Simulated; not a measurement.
# AlP: response to strain

The reference is AlP in the zinc blende structure (space group F-43m, No. 216).

```
CELL_PARAMETERS angstrom
      0.00000     2.75367     2.75367
      2.75367     0.00000     2.75367
      2.75367     2.75367     0.00000
ATOMIC_POSITIONS crystal
  P  0.25000 0.25000 0.25000
  Al 0.00000 0.00000 0.00000
```

Cartesian axes are those of the cell as printed.

Strains are applied to the cell and any free atomic positions relax; under biaxial strain the out-of-plane vector relaxes too; under stress the whole cell relaxes.

Calculations: DFT with PBE, PAW potentials and a 420 eV plane-wave cutoff, no spin-orbit coupling, earlier PAW set.

Candidates:
(a) uniaxial strain ε_xx = −5.84 %
(b) strain tensor (xx, yy, zz, yz, xz, xy) = (+0.90, −1.13, −1.12, −1.46, +0.81, +0.42) %
(c) biaxial strain −2.70 %, plane normal [001], relaxed out of plane
(d) uniaxial stress, 2 GPa tension along z

For the base:

```
Property    Value
--------  -------
Band gap  1.63 eV
```

Q: Order them by band gap, lowest first.

A: (a) uniaxial strain ε_xx = −5.84 % (1.14 eV), (b) strain tensor (xx, yy, zz, yz, xz, xy) = (+0.90, −1.13, −1.12, −1.46, +0.81, +0.42) % (1.37 eV), (c) biaxial strain −2.70 %, plane normal [001], relaxed out of plane (1.39 eV), (d) uniaxial stress, 2 GPa tension along z (1.55 eV)

Semilocal Kohn–Sham gaps tend to fall short of experiment. Beyond what the load breaks, stability against distortions was not tested.
